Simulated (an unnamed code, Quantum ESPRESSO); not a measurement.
An unnamed-code input for a self-consistent single point of SnTe (Fm-3m, 2 atoms in the cell) (DFT, PBE with spin-orbit coupling, plane waves, PAW files):

Unnamed-code input:
```yaml
crystal:
  lattice:
    - [0.000000, 3.124010, 3.124010]
    - [3.124010, 0.000000, 3.124010]
    - [3.124010, 3.124010, 0.000000]
  atoms:
    - { symbol: Sn, position: [0.000000, 0.000000, 0.000000] }
    - { symbol: Te, position: [0.500000, 0.500000, 0.500000] }
basis:
  ecutwfc: 30.9 Ry
kpoints:
  mp_grid: { grid: [6, 6, 6] }
hamiltonian:
  xc: pbe
  pseudopotentials: { paw: { folder: ./paw }, kind: paw_fr }
magnetization:
  noncollinear: true
  spin_orbit: true
scf:
  occupations: { method: gaussian, width: 0.01 Ry }
output:
  forces: true
  eigenvalues: true
  stress: true
```

**Question.** Write the same calculation as an input for Quantum ESPRESSO.

**Answer.** This is the input that was run; spellings and numerical settings could be chosen otherwise.

```fortran
&CONTROL
 calculation = 'scf'
 prefix = 'scf'
 outdir = './tmp'
 pseudo_dir = './'
 tprnfor = .true.
 tstress = .true.
/
&SYSTEM
 ibrav = 2
 A = 6.248020000
 nat = 2
 ntyp = 2
 ecutwfc = 80
 occupations = 'smearing'
 smearing = 'gaussian'
 degauss = 0.0099958
 noncolin = .true.
 lspinorb = .true.
/
&ELECTRONS
 conv_thr = 1.0e-11
/
ATOMIC_SPECIES
Sn   118.7100  Sn.upf
Te   127.6000  Te.upf
ATOMIC_POSITIONS {alat}
Sn    0.000000000    0.000000000    0.000000000
Te   -0.500000000    0.500000000    0.500000000
K_POINTS {automatic}
6 6 6  0 0 0
```

Basis, cutoffs, solver keys and any potentials are the target program's own. This input uses DFT, PBE, spin-orbit coupling, plane waves, PseudoDojo fully relativistic norm-conserving (PBE) pseudopotentials. The width in Ry is rounded to four decimals. Both were run: pressure 3.62 GPa in the unnamed code and 3.61 in Quantum ESPRESSO. The unnamed code's pressure is the one without its finite-basis correction.

On the unnamed code: the starting cell comes from a database of computed structures (which also holds hypothetical and non-ambient phases and stackings), without a prior relaxation at this level. Its lattice was rescaled by a random factor within 2.5 % of one. With a pressure of about 4 GPa the cell is away from its equilibrium volume at this level. A gap is left out here, as mesh or smearing make it unsure.

On Quantum ESPRESSO: the starting cell comes from a database of computed structures (which also holds hypothetical and non-ambient phases and stackings), without a prior relaxation at this level. Its lattice was rescaled by a random factor within 2.5 % of one. With a pressure of about 4 GPa the cell is away from its equilibrium volume at this level.
